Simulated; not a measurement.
Antifluorite Na2O was calculated with r²SCAN0 (plane waves, PAW).

Settings: plane-wave cutoff 520 eV, 8×8×8 k mesh, Fermi–Dirac smearing 0.01 eV, scalar-relativistic PAW data made under PBE.

Computed at the level's own relaxed cell.

```
CELL_PARAMETERS angstrom
      0.00000     2.72678     2.72678
      2.72678     0.00000     2.72678
      2.72678     2.72678     0.00000
ATOMIC_POSITIONS crystal
  Na 0.25000 0.25000 0.25000
  Na 0.75000 0.75000 0.75000
  O  0.00000 0.00000 0.00000
```

List the 11 lowest band energies at Γ above −25 eV (eV, relative to the valence band maximum), grouping those that round alike.

At Γ: -24.27 (×3), -24.05 (×3), -16.74, 0.00 (×3), 4.66.

Note: the run warned that its exchange threshold was loose for the stress.
